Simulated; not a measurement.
The parent structure is a 12-atom supercell of Ag in the fcc (Cu type) structure (space group Fm-3m, No. 225) at its relaxed geometry.

```
CELL_PARAMETERS angstrom
      0.00000     4.14857     4.14857
      4.14857    -4.14857     4.14857
      4.14857     4.14857     0.00000
ATOMIC_POSITIONS crystal
  Ag 0.00000 0.00000 0.00000
  Ag 0.00000 0.00000 0.50000
  Ag 0.16667 0.33333 0.16667
  Ag 0.16667 0.33333 0.66667
  Ag 0.33333 0.66667 0.33333
  Ag 0.33333 0.66667 0.83333
  Ag 0.50000 0.00000 0.00000
  Ag 0.50000 0.00000 0.50000
  Ag 0.66667 0.33333 0.16667
  Ag 0.66667 0.33333 0.66667
  Ag 0.83333 0.66667 0.33333
  Ag 0.83333 0.66667 0.83333
```

The values are results of PBE (PAW, no spin-orbit coupling), not measurements.

Base values:

The pressure comes out as 0.0 GPa.

Perturbation: one H atom is added in an open site, starting 2.07 Å from the nearest host atom, atoms relaxed at fixed cell, starting from a slightly rattled geometry.

Problem. Estimate the effect on the final site of the added atom, pressure and largest displacement of a host atom from its site in the perfect cell.

Solution. The final site of the added atom is 6 Ag at 2.09–2.12 Å (octahedral); the pressure goes from zero to 1.2 GPa; the largest displacement of a host atom from its site in the perfect cell comes out as 0.03 Å.

In so small a cell the defect repeats every few ångströms: this is an ordered compound, not a dilute defect. All final runs are without spin polarisation. The defect cell is not spin-polarised.
